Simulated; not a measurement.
**K: response to strain**

Consider K in the bcc (W type) structure (space group Im-3m, No. 229; relaxed with 0.1 eV smearing).

```
K
1.0
   -2.64404     2.64404     2.64404
    2.64404    -2.64404     2.64404
    2.64404     2.64404    -2.64404
K
1
Direct
  0.00000   0.00000   0.00000
```

Cartesian axes are those of the cell as printed.

Strains are applied to the cell and any free atomic positions relax; under biaxial strain the out-of-plane vector relaxes too.

Method: Kohn–Sham DFT with the PBE functional, run with PAW and 420 eV plane waves, no spin-orbit coupling.

Notes on the quantities. in-plane stress: mean in-plane stress (compression positive); energy relative to the base: free energy F.

```csv
change,in-plane stress,out-of-plane strain,energy relative to the base
base,–,–,0 meV/atom
"biaxial strain −3.00 %, plane normal [001], relaxed out of plane",0.0 GPa,+5.96 %,+0.4 meV/atom
"biaxial strain −2.50 %, plane normal [001], relaxed out of plane",0.0 GPa,+4.81 %,+0.3 meV/atom
"biaxial strain −1.50 %, plane normal [001], relaxed out of plane",0.0 GPa,+2.75 %,+0.1 meV/atom
"biaxial strain −1.00 %, plane normal [001], relaxed out of plane",0.0 GPa,+1.79 %,+0.1 meV/atom
"biaxial strain +0.50 %, plane normal [001], relaxed out of plane",0.0 GPa,-0.83 %,0.0 meV/atom
"biaxial strain +1.00 %, plane normal [001], relaxed out of plane",0.0 GPa,-1.63 %,+0.1 meV/atom
"biaxial strain +1.50 %, plane normal [001], relaxed out of plane",0.0 GPa,-2.32 %,+0.2 meV/atom
"biaxial strain +2.00 %, plane normal [001], relaxed out of plane",0.0 GPa,-3.00 %,+0.4 meV/atom
"biaxial strain +2.50 %, plane normal [001], relaxed out of plane",-0.1 GPa,-3.64 %,+0.6 meV/atom
```

No phonon test of stability was made.
